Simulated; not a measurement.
Consider this model of amorphous In₂₄O₃₈Si. The frame is taken from the quench, at a set temperature of 300 K (mean kinetic temperature of the stretch 337 K), run with the CHGNet potential and a short-range wall. O atoms were pushed apart under 1.9 Å during the dynamics, to hinder bonds among them. The volume is set by the preparation, not predicted. It is a model cell: composition and starting density were chosen by hand, and all elements were melted together. Levels lie close to the Fermi energy in this frame, and no moments were tried. The stretch lasted under a few ps.

```
CELL_PARAMETERS angstrom
      9.63532     0.00000     0.00000
      0.00000     9.63532     0.00000
      0.00000     0.00000     9.63532
ATOMIC_POSITIONS crystal
  In 0.66389 0.81851 0.23963
  In 0.90952 0.78246 0.05147
  In 0.11200 0.46786 0.14097
  In 0.22371 0.52671 0.52655
  In 0.93618 0.09078 0.20083
  In 0.38781 0.88265 0.45400
  In 0.20461 0.20014 0.38135
  In 0.28346 0.16211 0.01184
  In 0.88929 0.24764 0.55237
  In 0.72657 0.93243 0.59521
  In 0.59493 0.77267 0.87222
  In 0.83919 0.54347 0.77645
  In 0.24263 0.76879 0.79640
  In 0.46166 0.53123 0.28594
  In 0.60037 0.08719 0.96220
  In 0.56069 0.17335 0.32843
  In 0.13622 0.39078 0.79239
  In 0.49191 0.24525 0.63799
  In 0.89186 0.59234 0.39711
  In 0.60582 0.55920 0.56252
  In 0.07261 0.87941 0.46617
  In 0.46008 0.44777 0.90618
  In 0.77534 0.37952 0.08051
  In 0.28239 0.83847 0.12784
  O  0.10197 0.18365 0.85808
  O  0.53530 0.37461 0.44195
  O  0.44788 0.72973 0.20391
  O  0.27798 0.93605 0.93573
  O  0.82840 0.45808 0.57190
  O  0.22044 0.95170 0.30840
  O  0.59369 0.94014 0.40915
  O  0.58349 0.97076 0.76444
  O  0.91789 0.04954 0.69881
  O  0.46072 0.22259 0.85454
  O  0.40565 0.65869 0.48456
  O  0.55680 0.42013 0.09339
  O  0.33650 0.41928 0.68996
  O  0.69217 0.15876 0.53608
  O  0.11663 0.69777 0.04962
  O  0.22902 0.87355 0.61236
  O  0.10486 0.61013 0.71462
  O  0.87471 0.80018 0.50820
  O  0.09535 0.32832 0.55372
  O  0.76723 0.65444 0.96772
  O  0.40689 0.66811 0.89109
  O  0.11590 0.23155 0.18129
  O  0.63552 0.46098 0.77094
  O  0.90769 0.46288 0.21875
  O  0.09268 0.65669 0.38383
  O  0.95449 0.43907 0.92807
  O  0.71188 0.71914 0.69558
  O  0.44781 0.12084 0.13849
  O  0.89158 0.87001 0.23916
  O  0.67050 0.90217 0.03941
  O  0.95896 0.99767 0.99071
  O  0.25961 0.40947 0.98963
  O  0.26225 0.41506 0.31355
  O  0.80501 0.20461 0.91006
  O  0.00266 0.09642 0.40957
  O  0.38161 0.12132 0.48182
  O  0.73872 0.18262 0.18957
  O  0.67742 0.62698 0.34582
  Si 0.94085 0.10708 0.86128
```

Computed with PBE, scalar-relativistic without spin-orbit coupling (plane waves to 420 eV, PAW). Sampling: the zone centre alone; Fermi-Dirac width 0.02 eV; no spin polarisation. One k-point is coarse where levels lie close to the Fermi energy, as here: forces can move by some tenths of an eV/Å on a denser mesh.

Task: What static pressure (without the ions' kinetic part) does the frame have on this sampling and cutoff?

Result: -1.51 GPa

Task: Give the forces on the atoms.

Result: 
```csv
atom,Fx,Fy,Fz
In1,-0.44,0.01,0.53
In2,1.78,-0.11,-1.39
In3,0.30,0.37,-0.23
In4,-0.77,0.38,-0.78
In5,0.18,-0.32,-0.28
In6,-0.36,0.09,0.32
In7,-0.62,0.56,0.29
In8,-1.97,0.78,-1.08
In9,0.72,-1.23,-0.02
In10,0.59,0.55,0.90
In11,0.15,-0.08,0.22
In12,0.48,0.92,0.87
In13,-0.95,-0.49,0.64
In14,0.19,-1.15,-0.67
In15,0.66,1.14,-0.37
In16,0.63,-0.04,0.29
In17,-0.02,0.26,0.45
In18,-0.03,0.22,-0.06
In19,-0.40,0.49,0.47
In20,-0.04,0.07,0.58
In21,-1.91,-0.55,-0.55
In22,-0.38,0.59,-0.89
In23,-0.62,-0.02,-1.39
In24,-1.13,-0.77,-0.66
O25,-0.71,-0.30,0.09
O26,-0.11,0.26,-0.14
O27,0.37,0.78,-0.02
O28,0.39,0.82,0.86
O29,-0.03,0.76,-0.86
O30,0.77,-0.55,0.17
O31,-0.38,-0.21,-0.69
O32,0.02,-0.27,-0.03
O33,-0.36,0.59,0.82
O34,-0.19,-0.27,0.46
O35,0.66,-0.53,0.44
O36,0.89,0.29,1.41
O37,0.66,-0.39,-0.18
O38,-0.51,0.10,0.14
O39,0.19,0.01,0.47
O40,0.73,0.45,-0.66
O41,0.12,-0.52,0.06
O42,0.53,0.22,-0.17
O43,0.14,0.16,0.25
O44,-0.28,-0.60,-0.16
O45,0.67,0.06,-0.17
O46,-0.15,-1.06,-1.10
O47,-1.16,-0.58,-0.71
O48,0.80,0.42,0.86
O49,0.96,-0.10,0.47
O50,0.23,0.04,-0.13
O51,-0.56,-0.33,-0.91
O52,0.63,-0.63,0.47
O53,-0.75,0.27,0.85
O54,-0.24,-0.39,0.37
O55,0.12,-0.76,0.03
O56,-0.29,-0.94,-0.35
O57,0.65,1.11,0.32
O58,-0.40,-0.40,-0.11
O59,-0.33,0.11,0.69
O60,0.51,0.27,-0.16
O61,-0.31,0.17,0.33
O62,-0.05,-0.37,0.28
Si63,0.79,0.66,-0.48
```
(forces in eV/Å)
